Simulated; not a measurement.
Structure of amorphous C₁₃₈ (periodic cell):

```yaml
crystal:
  lattice:
    - [10.45897, 0.19714, 0.19755]
    - [0.19709, 11.07587, 0.07218]
    - [0.19749, 0.07216, 10.62419]
  atoms:
    - { symbol: C, position: [0.28112, 0.13612, 0.78132] }
    - { symbol: C, position: [0.05914, 0.03975, 0.91842] }
    - { symbol: C, position: [0.13252, 0.45025, 0.98348] }
    - { symbol: C, position: [0.68708, 0.48859, 0.17047] }
    - { symbol: C, position: [0.13538, 0.42946, 0.34510] }
    - { symbol: C, position: [0.30140, 0.27099, 0.11654] }
    - { symbol: C, position: [0.17196, 0.84946, 0.15838] }
    - { symbol: C, position: [0.76871, 0.57873, 0.40866] }
    - { symbol: C, position: [0.49605, 0.58842, 0.84513] }
    - { symbol: C, position: [0.29003, 0.11123, 0.36599] }
    - { symbol: C, position: [0.49875, 0.77450, 0.04977] }
    - { symbol: C, position: [0.26672, 0.98846, 0.29697] }
    - { symbol: C, position: [0.11554, 0.45535, 0.69521] }
    - { symbol: C, position: [0.26818, 0.13776, 0.93021] }
    - { symbol: C, position: [0.97580, 0.95160, 0.25093] }
    - { symbol: C, position: [0.36415, 0.34885, 0.22703] }
    - { symbol: C, position: [0.73397, 0.63186, 0.84136] }
    - { symbol: C, position: [0.77030, 0.67609, 0.09418] }
    - { symbol: C, position: [0.64235, 0.56173, 0.45056] }
    - { symbol: C, position: [0.86344, 0.69871, 0.60569] }
    - { symbol: C, position: [0.82164, 0.20408, 0.59093] }
    - { symbol: C, position: [0.06653, 0.22810, 0.36093] }
    - { symbol: C, position: [0.27975, 0.26527, 0.70861] }
    - { symbol: C, position: [0.97170, 0.33171, 0.87185] }
    - { symbol: C, position: [0.16740, 0.77283, 0.68940] }
    - { symbol: C, position: [0.20871, 0.20300, 0.17464] }
    - { symbol: C, position: [0.60192, 0.99969, 0.89587] }
    - { symbol: C, position: [0.58318, 0.41092, 0.19363] }
    - { symbol: C, position: [0.91296, 0.42834, 0.06897] }
    - { symbol: C, position: [0.04942, 0.43505, 0.09774] }
    - { symbol: C, position: [0.39973, 0.84776, 0.10264] }
    - { symbol: C, position: [0.78274, 0.17314, 0.11265] }
    - { symbol: C, position: [0.64251, 0.87618, 0.86007] }
    - { symbol: C, position: [0.81920, 0.67533, 0.96379] }
    - { symbol: C, position: [0.71932, 0.96664, 0.30115] }
    - { symbol: C, position: [0.09270, 0.85024, 0.77428] }
    - { symbol: C, position: [0.86955, 0.17314, 0.72234] }
    - { symbol: C, position: [0.92830, 0.05124, 0.97639] }
    - { symbol: C, position: [0.74734, 0.40129, 0.91184] }
    - { symbol: C, position: [0.62990, 0.88171, 0.35509] }
    - { symbol: C, position: [0.13741, 0.09773, 0.12693] }
    - { symbol: C, position: [0.91878, 0.48134, 0.26761] }
    - { symbol: C, position: [0.51418, 0.93931, 0.39186] }
    - { symbol: C, position: [0.85336, 0.88919, 0.46510] }
    - { symbol: C, position: [0.43566, 0.72599, 0.46326] }
    - { symbol: C, position: [0.14466, 0.76462, 0.05448] }
    - { symbol: C, position: [0.83054, 0.45993, 0.17726] }
    - { symbol: C, position: [0.55772, 0.46387, 0.81646] }
    - { symbol: C, position: [0.52773, 0.65363, 0.11524] }
    - { symbol: C, position: [0.22425, 0.98397, 0.15982] }
    - { symbol: C, position: [0.97158, 0.61818, 0.59464] }
    - { symbol: C, position: [0.25349, 0.78364, 0.58654] }
    - { symbol: C, position: [0.52278, 0.05909, 0.34150] }
    - { symbol: C, position: [0.60248, 0.45857, 0.52435] }
    - { symbol: C, position: [0.42065, 0.08353, 0.76974] }
    - { symbol: C, position: [0.01323, 0.57411, 0.46951] }
    - { symbol: C, position: [0.70252, 0.49179, 0.83349] }
    - { symbol: C, position: [0.20380, 0.03792, 0.72246] }
    - { symbol: C, position: [0.87705, 0.39089, 0.95498] }
    - { symbol: C, position: [0.94579, 0.72027, 0.94495] }
    - { symbol: C, position: [0.68971, 0.07678, 0.94070] }
    - { symbol: C, position: [0.83553, 0.71716, 0.20644] }
    - { symbol: C, position: [0.25674, 0.01401, 0.58876] }
    - { symbol: C, position: [0.21759, 0.65154, 0.07068] }
    - { symbol: C, position: [0.59433, 0.66910, 0.87140] }
    - { symbol: C, position: [0.85792, 0.96326, 0.33980] }
    - { symbol: C, position: [0.49859, 0.10656, 0.66700] }
    - { symbol: C, position: [0.67779, 0.24092, 0.59031] }
    - { symbol: C, position: [0.42481, 0.58192, 0.16571] }
    - { symbol: C, position: [0.89679, 0.51144, 0.40365] }
    - { symbol: C, position: [0.46132, 0.25275, 0.26614] }
    - { symbol: C, position: [0.42617, 0.14441, 0.32397] }
    - { symbol: C, position: [0.03780, 0.74766, 0.83792] }
    - { symbol: C, position: [0.47681, 0.44750, 0.58076] }
    - { symbol: C, position: [0.31759, 0.87588, 0.32262] }
    - { symbol: C, position: [0.47716, 0.40524, 0.70871] }
    - { symbol: C, position: [0.88824, 0.08594, 0.39101] }
    - { symbol: C, position: [0.68426, 0.18546, 0.21832] }
    - { symbol: C, position: [0.83155, 0.33219, 0.53233] }
    - { symbol: C, position: [0.20130, 0.21852, 0.31139] }
    - { symbol: C, position: [0.10212, 0.37194, 0.87790] }
    - { symbol: C, position: [0.58078, 0.16685, 0.61332] }
    - { symbol: C, position: [0.30497, 0.79331, 0.20581] }
    - { symbol: C, position: [0.92881, 0.25108, 0.79089] }
    - { symbol: C, position: [0.33063, 0.25060, 0.98418] }
    - { symbol: C, position: [0.13029, 0.66047, 0.76393] }
    - { symbol: C, position: [0.58648, 0.28190, 0.22651] }
    - { symbol: C, position: [0.69533, 0.19181, 0.00165] }
    - { symbol: C, position: [0.27019, 0.55996, 0.49419] }
    - { symbol: C, position: [0.78301, 0.72706, 0.72543] }
    - { symbol: C, position: [0.04329, 0.84750, 0.22974] }
    - { symbol: C, position: [0.34851, 0.45783, 0.51508] }
    - { symbol: C, position: [0.30388, 0.65720, 0.16737] }
    - { symbol: C, position: [0.27597, 0.11986, 0.51303] }
    - { symbol: C, position: [0.06145, 0.56806, 0.68966] }
    - { symbol: C, position: [0.84976, 0.09231, 0.51819] }
    - { symbol: C, position: [0.00246, 0.07800, 0.19762] }
    - { symbol: C, position: [0.34325, 0.96418, 0.07354] }
    - { symbol: C, position: [0.78299, 0.70414, 0.35551] }
    - { symbol: C, position: [0.20204, 0.55665, 0.97364] }
    - { symbol: C, position: [0.30063, 0.89684, 0.54441] }
    - { symbol: C, position: [0.39115, 0.32646, 0.76561] }
    - { symbol: C, position: [0.05236, 0.45742, 0.22665] }
    - { symbol: C, position: [0.65483, 0.60645, 0.12498] }
    - { symbol: C, position: [0.82384, 0.04203, 0.90543] }
    - { symbol: C, position: [0.16960, 0.35966, 0.75080] }
    - { symbol: C, position: [0.65089, 0.75781, 0.37450] }
    - { symbol: C, position: [0.92042, 0.38724, 0.45910] }
    - { symbol: C, position: [0.69511, 0.36123, 0.55210] }
    - { symbol: C, position: [0.89815, 0.10567, 0.10079] }
    - { symbol: C, position: [0.13915, 0.53715, 0.43627] }
    - { symbol: C, position: [0.65147, 0.31160, 0.95064] }
    - { symbol: C, position: [0.24041, 0.60840, 0.84725] }
    - { symbol: C, position: [0.40268, 0.86417, 0.43682] }
    - { symbol: C, position: [0.95600, 0.75978, 0.17755] }
    - { symbol: C, position: [0.00768, 0.74820, 0.05298] }
    - { symbol: C, position: [0.28563, 0.24228, 0.56065] }
    - { symbol: C, position: [0.36566, 0.03845, 0.97248] }
    - { symbol: C, position: [0.10992, 0.98017, 0.79639] }
    - { symbol: C, position: [0.46508, 0.03215, 0.87962] }
    - { symbol: C, position: [0.53596, 0.36120, 0.91280] }
    - { symbol: C, position: [0.83446, 0.97516, 0.56489] }
    - { symbol: C, position: [0.98040, 0.14280, 0.32213] }
    - { symbol: C, position: [0.41283, 0.30883, 0.89857] }
    - { symbol: C, position: [0.56283, 0.67734, 0.42815] }
    - { symbol: C, position: [0.64953, 0.07674, 0.28431] }
    - { symbol: C, position: [0.83471, 0.05046, 0.76883] }
    - { symbol: C, position: [0.03973, 0.33927, 0.40910] }
    - { symbol: C, position: [0.45128, 0.45785, 0.19443] }
    - { symbol: C, position: [0.73992, 0.84729, 0.75720] }
    - { symbol: C, position: [0.57360, 0.78508, 0.92700] }
    - { symbol: C, position: [0.80079, 0.95542, 0.69613] }
    - { symbol: C, position: [0.84354, 0.76734, 0.47530] }
    - { symbol: C, position: [0.36688, 0.61031, 0.83638] }
    - { symbol: C, position: [0.32051, 0.68157, 0.51870] }
    - { symbol: C, position: [0.14284, 0.10202, 0.98525] }
    - { symbol: C, position: [0.30306, 0.34043, 0.47676] }
    - { symbol: C, position: [0.25731, 0.34288, 0.33807] }
```

Computed with PBE, scalar-relativistic without spin-orbit coupling (plane waves to 420 eV, PAW). Neutral PBE cell, which sets geometry, pressure and energy: sampling: a 2×2×2 Γ-centred mesh; Fermi-Dirac width 0.01 eV; collinear spin, started from moments on atoms. In the spin-polarised cell the level spacing at the Fermi energy can part levels of unlike spin.

The cell was melted and quenched by ab initio molecular dynamics and then relaxed. The hot cell started wider than the set density and was brought back towards it in steps. It is a model cell: composition and starting density were chosen by hand, and all elements were melted together. No dispersion term was used. Its density started from a set value of 2.24 and ended at 2.24 g/cm³. The quench (nominally 770 K/ps over its main leg) was far faster than any real one, so the model tends to hold more defects than a real film. One small periodic cell is one sample of the glass; other quenches scatter about these values. The volume was held where the preparation left it and the shape relaxed.

### Question
Give the pressure, the energy against reference phases and the spacing of the highest filled and lowest empty levels.

### Answer

```json
{
  "Pressure on a 2×2×2 Γ-centred mesh": "-4.72 GPa",
  "Largest force and stress component on that mesh (the relaxation ran on one k-point at (1/4, 1/4, 1/4))": "0.16 eV/Å and 4.8 GPa",
  "Energy relative to graphite (lowest mix at this level among the phases computed, not always the ambient ones)": "621 meV/atom",
  "Level spacing at the Fermi energy on a 2×2×2 Γ-centred mesh (PBE)": "within the smearing (under twice its width)",
  "net_moment": "0.57 μB (unpaired spins of both signs, a broken-symmetry state)"
}
```

### Question
At PBE and the zone centre, how localised are the states just below and above the Fermi level (participation number: the atoms over which a state spreads)?

### Answer
The highest filled state is spread over 41.9 atoms' worth, largest on C101, with weights by element (charge in smoothed Voronoi cells) C 1.00. The lowest empty state is spread over 33.4 atoms' worth, largest on C35, with weights by element (charge in smoothed Voronoi cells) C 1.00.

These states come from a run at the zone centre alone, which has a level spacing of 0.15 eV and no net moment, though it holds unpaired spins of both signs (a broken-symmetry state, absolute moment 4.2 μB against 2.1 μB on the 2×2×2 mesh). On the 2×2×2 mesh the levels at the Fermi energy are partly filled. A closed spacing in one fast-quenched cell at PBE doesn't show the material to be a metal.

Neighbours within C-C 1.80 Å count as bonded.

A PBE run started with 1 μB on atoms that lack a bond or may hold spare charge kept moments and lay lower, so the cell was relaxed again with them.
